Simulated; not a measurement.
# fcc Pd (1 1 1) on 4H silicon carbide (1 1 0) (film strained to the substrate, started from cuts of the bulks and a machine-learned relaxation)

A periodic stack without vacuum, fcc Pd (1 1 1) on 4H silicon carbide (1 1 0) (film strained to the substrate, started from cuts of the bulks and a machine-learned relaxation): substrate slab Si36C36, film Pd32, surface cells [[0, -1], [1, 0]] and [[0, -2], [4, -2]], film strained by -3.9 and +4.9 %, outermost planes CSi/CSi and Pd/Pd as cut, which need not be the usual terminations and can put a slab off its formula.

The start was prepared with a machine-learned potential, and the result is one local minimum, with the in-plane cell held and forces under 0.04 eV/Å; the film can end far from its bulk form.

All values below come from PBE (plane waves to 420 eV, PAW). No spin–orbit coupling; the runs are not spin-polarised; PBE gaps are too small against experiment. Its k-point mesh 5×3×1, Fermi–Dirac width 0.05 eV.

- interface area: 54.3 Å²
- period: 23.27 Å
- gaps between the outermost planes at the two interfaces: 1.61 and 2.02 Å
- Pd–Si contacts across the interfaces within 1.22 times the sum of covalent radii: 22, mean 2.65 Å
- C–Pd contacts across the interfaces within 1.22 times the sum of covalent radii: 9, mean 2.15 Å
- hole barrier (PBE): 0.59 eV
- electron barrier (PBE): 1.64 eV

```xyz
104
Lattice="5.3581 0.0031 -0.1067 0.0010 10.1261 0.3006 -0.0088 -2.6691 23.2033" Properties=species:S:1:pos:R:3 pbc="T T T"
Si     3.7994     5.6762     1.1409
Si     3.7239     0.6138     0.9925
Si     0.1630     3.1262     1.1527
Si     2.0021     8.1902     1.2641
C      3.8118     3.8314     1.1200
C      3.7117     8.8951     1.2676
C      0.0900     1.2897     1.1383
C      2.0777     6.3532     1.2457
Si     1.1290     5.6267     2.6660
Si     1.0955     0.5633     2.5189
Si     2.8790     3.1033     2.5573
Si     4.7034     8.1682     2.6671
C      1.1280     3.7517     2.6380
C      1.0977     8.8156     2.7867
C      2.8479     1.2223     2.5366
C      4.7366     6.2867     2.6485
Si     3.8327     5.5922     4.1707
Si     3.8127     0.5291     4.0213
Si     0.2441     3.0550     4.1676
Si     2.0434     8.1193     4.2797
C      3.8234     3.6966     4.1092
C      3.8221     8.7603     4.2557
C      0.2347     1.1557     4.1084
C      2.0521     6.2197     4.2214
Si     1.1803     5.5458     5.7627
Si     1.1674     0.4827     5.6128
Si     2.9580     3.0158     5.6560
Si     4.7495     8.0797     5.7661
C      1.1735     3.6484     5.7112
C      1.1761     8.7113     5.8597
C      2.9520     1.1121     5.6026
C      4.7541     6.1757     5.7181
Si     3.8856     5.5013     7.2603
Si     3.8819     0.4388     7.1080
Si     0.3104     2.9674     7.2538
Si     2.1022     8.0315     7.3665
C      3.8829     3.6036     7.2081
C      3.8877     8.6671     7.3516
C      0.3084     1.0641     7.1959
C      2.1008     6.1280     7.3114
Si     1.2341     5.4541     8.8537
Si     1.2357     0.3916     8.7026
Si     3.0189     2.9228     8.7565
Si     4.8149     7.9879     8.8611
C      1.2336     3.5571     8.7999
C      1.2424     8.6201     8.9496
C      3.0204     1.0197     8.6915
C      4.8075     6.0834     8.8096
Si     3.9350     5.4069    10.3513
Si     3.9518     0.3479    10.1970
Si     0.3668     2.8737    10.3404
Si     2.1762     7.9379    10.4529
C      3.9421     3.5109    10.3138
C      3.9587     8.5759    10.4472
C      0.3739     0.9740    10.2818
C      2.1553     6.0385    10.3982
Si     1.2761     5.3585    11.9413
Si     1.3130     0.2919    11.7879
Si     3.0731     2.8299    11.8766
Si     4.9078     7.8897    11.9568
C      1.3025     3.4860    11.8728
C      1.3105     8.5415    12.0295
C      3.0660     0.9486    11.7706
C      4.8698     6.0033    11.8947
Si     3.9558     5.3105    13.3944
Si     4.0366     0.2477    13.2210
Si     0.4366     2.7661    13.3834
Si     2.2857     7.8379    13.4730
C      4.0047     3.4640    13.3916
C      4.0199    -1.5979    13.1559
C      0.3910     0.9364    13.2527
C      2.2138     5.9998    13.4079
Pd     4.8007    -1.7242    15.0940
Pd     2.1110    -1.6861    15.3945
Pd     0.8333     0.7864    15.2815
Pd     3.4981     0.8072    15.4030
Pd     4.9078     3.3934    15.4310
Pd     2.2428     3.2565    15.0275
Pd     1.0730     5.8656    15.2151
Pd     3.7318     5.9150    15.6265
Pd     2.3474     6.7723    17.8628
Pd     5.0599     6.8397    17.7517
Pd     3.5799    -0.8144    17.6260
Pd     0.8769    -0.7425    17.6183
Pd     2.2074     1.7812    17.6326
Pd     4.9037     1.7379    17.6457
Pd     3.6130     4.2229    17.7563
Pd     0.9566     4.3019    17.6592
Pd     5.0350     5.1931    19.9808
Pd     2.3568     5.1653    20.0641
Pd     1.0559    -2.3848    19.8522
Pd     3.7370    -2.4293    19.8412
Pd     4.9527     0.1200    19.8748
Pd     2.2788     0.1447    19.9027
Pd     0.9165     2.6895    19.9788
Pd     3.5958     2.6348    19.9917
Pd     2.1760     3.4935    22.3436
Pd     4.8928     3.5223    22.3134
Pd     3.7989     6.0306    22.3983
Pd     1.0860     6.0627    22.3933
Pd     2.5218    -1.5421    22.2141
Pd     5.2385    -1.5649    22.1365
Pd     3.6191     0.9665    22.2565
Pd     0.9689     1.0103    22.2473
```
